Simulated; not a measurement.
A constructed model of the (110) surface of bcc W (in the relaxation the Bi atom moved outward by 0.84 Å), a cell of two sites (a+b, b-a) surface alloy, Bi on one W site of the top plane (bottom of the slab: a bare face, its two planes held)

Level of theory: PBE (plane waves to 420 eV, PAW).

Set-up: 12 atoms, 11.2 Å thick at the start with caps and adatoms (thin: gaps and levels are the slab's own); mesh 12x8x1; 0.1 eV smearing; dipole correction on; 4 atoms held, the rest relaxed; start symmetry kept, larger cells not searched; no spin, no spin-orbit, no U. It is one candidate, not shown to be the stable structure of the face.

| Property | Value |
|---|---|
| work function of the top face | 3.76 eV |
| energy released by relaxation | 1.32 eV |
| cost | very roughly 11 core-minutes |
